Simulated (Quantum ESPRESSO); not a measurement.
## Several settings converged on Cu (Fm-3m, 1 atom in the cell)

```yaml
crystal:
  lattice:
    - [-1.81042, 0.00000, 1.81042]
    - [0.00000, 1.81042, 1.81042]
    - [-1.81042, 1.81042, 0.00000]
  atoms:
    - { symbol: Cu, position: [0.00000, 0.00000, 0.00000] }
```

Base method: PBE, SSSP 1.1.2 precision (PBE) pseudopotentials (plane waves; Quantum ESPRESSO).

Base settings: ecutwfc = 75 Ry; occupations = smearing; smearing = gauss; degauss = 0.0073499 Ry; potentials = {Cu: Cu_ONCV_PBE-1.0.oncvpsp.upf}; K_POINTS = automatic 16 16 16 0 0 0; conv_thr = 1e-09 Ry; mixing_beta = 0.7.

The cutoff is held at 75 Ry and not converged here. Too low a cutoff makes the computed pressure too negative, so read the pressures only for their change with the mesh, not for their size or sign.

The count of work is k-points × plane waves × bands × iterations; it is no time. Core times come from one kind of shared machine, to one figure; runs under 30 s give none.

**Shifted k-point meshes**

Only quantities that move along the ladder and can be compared are tabulated.

| K_POINTS | free energy less the last step's (meV/atom) | pressure (GPa) | count of work / last | core time / last (rough) |
|---|---|---|---|---|
| automatic 3 3 3 1 1 1 | 18.25 | -1.86 | 0.0024 | – |
| automatic 5 5 5 1 1 1 | 3.35 | -1.44 | 0.0076 | – |
| automatic 7 7 7 1 1 1 | 3.01 | -1.30 | 0.018 | – |
| automatic 9 9 9 1 1 1 | 1.49 | -1.29 | 0.034 | – |
| automatic 11 11 11 1 1 1 | -1.75 | -1.60 | 0.058 | 0.1 |
| automatic 13 13 13 1 1 1 | -0.98 | -1.56 | 0.093 | – |
| automatic 16 16 16 1 1 1 | -0.36 | -1.57 | 0.16 | 0.2 |
| automatic 30 30 30 1 1 1 | 0.00 | -1.53 | 1.0 | 1 |

Coarsest K_POINTS that holds the free energy within 5 meV/atom of the last step, with all finer ones: automatic 5 5 5 1 1 1, at 0.0076 of the last step's count of work; the step before is off by 18 meV/atom.

Coarsest K_POINTS that holds the pressure within 0.1 GPa of the last step, with all finer ones: automatic 11 11 11 1 1 1, at 0.058 of the last step's count of work and about 0.1 of the last step's time; the step before is off by 0.25 GPa.

Two neighbours can agree and both be off: automatic 5 5 5 1 1 1 and automatic 7 7 7 1 1 1 differ by 0.34 meV/atom in the free energy, yet lie about 3.0 meV/atom from the last step.

**The width of Fermi-Dirac smearing**

In this ladder: smearing = fd; K_POINTS = automatic 26 26 26 0 0 0.

Narrow widths need finer meshes than wide ones, so the last steps can hold mesh noise.

Only quantities that move along the ladder and can be compared are tabulated; pressure and forces are left out, as mesh noise rules them at narrow widths.

```csv
degauss,free energy less the last step's (meV/atom),energy extrapolated to zero width less the last step's (meV/atom),core time / last (rough)
0.073499 Ry,-810.60,113.26,0.9
0.036749 Ry,-153.18,34.98,1
0.02205 Ry,-45.06,5.35,1
0.0147 Ry,-18.19,1.00,1.0
0.0073499 Ry,-3.40,0.21,0.9
0.0036749 Ry,0.00,0.00,1
```

Widest degauss that holds the free energy within 5 meV/atom: not settled: the last two steps still differ by 3.4 meV/atom, over half the tolerance, so the ladder does not show it.

Widest degauss that holds the energy extrapolated to zero width within 0.5 meV/atom of the last step, with all finer ones: 0.0073499 Ry; the step before is off by 1.0 meV/atom.

The extrapolation to zero width removes most of the smearing's effect on the energy.

**The mesh under tetrahedron occupations**

In this ladder: occupations = tetrahedra_opt; smearing = default; degauss = default.

Only quantities that move along the ladder and can be compared are tabulated.

```csv
K_POINTS,free energy less the last step's (meV/atom),pressure (GPa),count of work / last,core time / last (rough)
automatic 7 7 7 0 0 0,35.82,-1.30,0.016,–
automatic 8 8 8 0 0 0,17.15,-1.49,0.023,–
automatic 10 10 10 0 0 0,7.02,-1.49,0.038,–
automatic 12 12 12 0 0 0,3.45,-1.54,0.058,–
automatic 15 15 15 0 0 0,1.60,-1.54,0.097,0.09
automatic 19 19 19 0 0 0,0.51,-1.53,0.18,0.1
automatic 23 23 23 0 0 0,0.23,-1.55,0.29,0.4
automatic 36 36 36 0 0 0,0.00,-1.55,1.0,1
```

Coarsest K_POINTS that holds the pressure within 0.05 GPa of the last step, with all finer ones: automatic 12 12 12 0 0 0, at 0.058 of the last step's count of work; the step before is off by 0.06 GPa.

Coarsest K_POINTS that holds the free energy within 2 meV/atom of the last step, with all finer ones: automatic 15 15 15 0 0 0, at 0.097 of the last step's count of work and about 0.09 of the last step's time; the step before is off by 3.5 meV/atom.

On the base run: the starting cell has typed, rounded lattice constants, without a prior relaxation at this level. Its lattice was rescaled by up to half a per cent. Spin polarisation is off.

Left out of this page: 2 runs of the series outside the window shown, repeating another row's setting, or not comparable.
